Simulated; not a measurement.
Cell and atoms of silicon, As on a Si site: The frame is taken from a snapshot of dynamics held at 1300 K (mean kinetic temperature of the stretch 1377 K), run with the CHGNet potential and a short-range wall. The name is that of the starting crystal, which the dynamics can distort; the cell is held at a set size, which can lie a per cent or two off the relaxed lattice, and any defect was built in by hand and is neutral. The stretch lasted under a few ps.

```yaml
crystal:
  lattice:
    - [10.97225, 0.00000, 0.00000]
    - [0.00000, 10.97225, 0.00000]
    - [0.00000, 0.00000, 10.97225]
  atoms:
    - { symbol: Si, position: [0.02441, 0.01463, 0.24482] }
    - { symbol: Si, position: [0.11804, 0.41797, 0.11273] }
    - { symbol: Si, position: [0.00841, 0.25733, 0.98239] }
    - { symbol: Si, position: [0.15137, 0.11914, 0.40430] }
    - { symbol: Si, position: [0.25985, 0.99323, 0.99479] }
    - { symbol: Si, position: [0.38020, 0.38151, 0.42347] }
    - { symbol: Si, position: [0.22673, 0.27079, 0.28682] }
    - { symbol: Si, position: [0.37311, 0.15604, 0.14406] }
    - { symbol: Si, position: [0.02499, 0.98766, 0.76448] }
    - { symbol: Si, position: [0.13433, 0.35247, 0.63877] }
    - { symbol: Si, position: [0.02029, 0.23049, 0.52750] }
    - { symbol: Si, position: [0.13398, 0.12417, 0.87528] }
    - { symbol: Si, position: [0.28126, 0.99043, 0.50895] }
    - { symbol: Si, position: [0.36921, 0.38115, 0.89129] }
    - { symbol: Si, position: [0.27033, 0.25177, 0.77190] }
    - { symbol: Si, position: [0.37664, 0.11264, 0.65819] }
    - { symbol: Si, position: [0.00433, 0.51050, 0.25510] }
    - { symbol: Si, position: [0.08892, 0.87294, 0.12219] }
    - { symbol: Si, position: [0.98468, 0.74330, 0.98497] }
    - { symbol: Si, position: [0.12625, 0.64937, 0.38757] }
    - { symbol: Si, position: [0.21666, 0.54176, 0.98905] }
    - { symbol: Si, position: [0.37523, 0.88951, 0.37311] }
    - { symbol: Si, position: [0.23485, 0.78277, 0.25466] }
    - { symbol: Si, position: [0.34497, 0.62962, 0.13000] }
    - { symbol: Si, position: [0.00591, 0.51312, 0.70492] }
    - { symbol: Si, position: [0.13282, 0.89264, 0.61531] }
    - { symbol: Si, position: [0.01031, 0.77380, 0.49271] }
    - { symbol: Si, position: [0.08231, 0.63233, 0.84793] }
    - { symbol: Si, position: [0.25024, 0.51859, 0.53932] }
    - { symbol: Si, position: [0.36843, 0.86367, 0.87294] }
    - { symbol: Si, position: [0.24060, 0.74243, 0.76614] }
    - { symbol: Si, position: [0.38653, 0.62973, 0.64081] }
    - { symbol: Si, position: [0.48667, 0.98960, 0.21870] }
    - { symbol: Si, position: [0.64596, 0.38193, 0.14620] }
    - { symbol: Si, position: [0.50887, 0.24540, 0.02239] }
    - { symbol: Si, position: [0.60718, 0.12406, 0.32210] }
    - { symbol: Si, position: [0.74385, 0.98853, 0.00346] }
    - { symbol: Si, position: [0.86510, 0.35979, 0.35626] }
    - { symbol: Si, position: [0.76532, 0.21159, 0.23790] }
    - { symbol: Si, position: [0.88110, 0.08467, 0.11574] }
    - { symbol: Si, position: [0.52433, 0.98815, 0.76689] }
    - { symbol: Si, position: [0.62565, 0.34335, 0.60922] }
    - { symbol: Si, position: [0.50230, 0.21670, 0.50064] }
    - { symbol: Si, position: [0.61883, 0.13189, 0.90026] }
    - { symbol: Si, position: [0.73781, 0.00149, 0.47886] }
    - { symbol: Si, position: [0.90532, 0.39232, 0.84601] }
    - { symbol: Si, position: [0.75596, 0.24767, 0.76322] }
    - { symbol: Si, position: [0.88252, 0.10826, 0.62377] }
    - { symbol: Si, position: [0.48460, 0.47402, 0.25253] }
    - { symbol: Si, position: [0.63118, 0.83971, 0.08315] }
    - { symbol: Si, position: [0.49373, 0.73069, 0.00506] }
    - { symbol: Si, position: [0.61973, 0.60393, 0.34589] }
    - { symbol: Si, position: [0.75496, 0.50496, 0.99393] }
    - { symbol: Si, position: [0.89049, 0.89281, 0.36383] }
    - { symbol: As, position: [0.76201, 0.77232, 0.25402] }
    - { symbol: Si, position: [0.86823, 0.63233, 0.12820] }
    - { symbol: Si, position: [0.51028, 0.48460, 0.74842] }
    - { symbol: Si, position: [0.60080, 0.87306, 0.61717] }
    - { symbol: Si, position: [0.47833, 0.76249, 0.49059] }
    - { symbol: Si, position: [0.62110, 0.61120, 0.89288] }
    - { symbol: Si, position: [0.73982, 0.47702, 0.48457] }
    - { symbol: Si, position: [0.86373, 0.86448, 0.87567] }
    - { symbol: Si, position: [0.73770, 0.75257, 0.73739] }
    - { symbol: Si, position: [0.86135, 0.64013, 0.60823] }
```

All values below come from PBE, scalar-relativistic without spin-orbit coupling (plane waves to 420 eV, PAW). Sampling: a 2×2×2 Γ-centred mesh; Fermi-Dirac width 0.02 eV; collinear spin, started from a total moment of 1 μB (the moments died out).

Q: What static pressure (without the ions' kinetic part) does the frame have on this sampling and cutoff?

A: 5.4 kbar

Q: Which atoms bear the largest forces, and how large is the r.m.s. force component?

A: Si50 (4.11 eV/Å along [0.14, 0.56, 0.81]), Si2 (3.59 eV/Å along [-0.11, -0.96, 0.27]), Si18 (3.49 eV/Å along [0.85, -0.20, -0.49]), Si51 (3.43 eV/Å along [-0.86, -0.38, -0.34]), Si36 (3.31 eV/Å along [-0.12, -0.34, 0.93]), Si60 (3.13 eV/Å along [-0.17, 0.24, -0.96]), Si13 (3.12 eV/Å along [-0.44, 0.67, 0.60]), Si59 (3.10 eV/Å along [0.45, -0.89, 0.07]). The r.m.s. component is 1.31 eV/Å.
